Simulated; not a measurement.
Effect of Au vacancy, symmetric start on Au

The parent structure is an 8-atom supercell of Au in the fcc (Cu type) structure (space group Fm-3m, No. 225; a = 4.1573 Å) at its relaxed geometry.

One thing is altered: one Au atom is removed, atoms relaxed at fixed cell.

Method: Kohn–Sham DFT with the PBE functional, run with PAW and 420 eV plane waves, spin-orbit coupling left out, earlier PAW set. Γ-centred 7×7×7 mesh, Fermi–Dirac width 0.05 eV.

```json
{
  "pressure": "-5.3 GPa (base 0.0 GPa)",
  "energy_gained_by_relaxation": "0.00 eV",
  "largest_displacement_of_a_host_atom_from_its_site_in_the_perfect_cell": "0.00 Å",
  "mean_distance_from_the_defect_site_to_its_nearest_host_atoms": "5.56 bohr (base 5.56 bohr)"
}
```

In so small a cell the defect repeats every few ångströms: this is an ordered array of vacancies, not a dilute defect. Every remaining atom sits on an inversion centre of this cell, so the forces vanish by symmetry and no atom can move. The zero relaxation therefore says nothing about how atoms relax around an isolated vacancy, and the structure may be a saddle. The defect cell is not spin-polarised.
